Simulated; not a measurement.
Base system: Pb in the fcc (Cu type) structure (space group Fm-3m, No. 225; a = 4.9341 Å; relaxed with 0.1 eV smearing). Axes: x, y, z lie along the cube axes.

The values are results of plane-wave PAW DFT at the PBEsol level (unnamed code 420 eV), no spin-orbit coupling, not measurements.

The change: a pure shear with ε_xy = ε_yx = 0.0171; the atoms relax in the strained cell.

Q: Predict the stress tensor and what it implies for the stiffness.

A: Stress of the strained cell less that of the base (GPa, compression positive):
```
    0.1    -0.7     0.0
   -0.7     0.1     0.0
    0.0     0.0     0.0
```

Then −Δσ/γ with γ = 2ε = 0.0342 gives secant stiffness values (nonlinear terms included at this strain): C66 ≈ 20 GPa.

Whether these cells are dynamically stable was not tested.
